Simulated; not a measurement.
What uniaxial strain ε_zz = −3.00 % does to Ag2O

Take Ag₂O (space group Pn-3m, No. 224; a = 4.812 Å) as the base. Axes: x, y, z lie along the cube axes.

One thing is altered: uniaxial strain ε_zz = −3.00 %, all other strain components held at zero, atoms relaxed at fixed cell.

All numbers come from PBE, without spin-orbit coupling. k-mesh 7×7×7 (Γ-centred); smearing 0.05 eV (Fermi–Dirac).

* **Volume per atom**: 18.02 Å³ (base 18.58 Å³)
* **Space group**: P4_2/nnm (No. 134) (base Pn-3m (No. 224))
* **Shortest interatomic distance**: 2.063 Å (base 2.084 Å)
* **Energy relative to the base (free energy F)**: +3.9 meV/atom
* **Band gap**: zero (base zero)
* **Stress (xx, yy, zz, yz, xz, xy; compression positive)**: (2.3, 2.3, 2.3, 0.0, 0.0, 0.0) GPa (rough)

Final structure:

```xyz
6
Lattice="4.8124 0.0000 0.0000 0.0000 4.8124 0.0000 0.0000 0.0000 4.6680" Properties=species:S:1:pos:R:3 pbc="T T T"
Ag     3.6093     1.2031     3.5010
Ag     1.2031     3.6093     3.5010
Ag     3.6093     3.6093     1.1670
Ag     1.2031     1.2031     1.1670
O      0.0000     0.0000     0.0000
O      2.4062     2.4062     2.3340
```

Without a gap, meshes like the base's 7×7×7 leave anisotropic stresses uncertain by several tenths of a GPa, and small strain energies with them. No phonon test of stability was made. No Hubbard U is applied, and correlation can decide whether such a compound is a metal. All final runs are without spin polarisation. The zero or small gap of Ag2O can change with the level of theory.
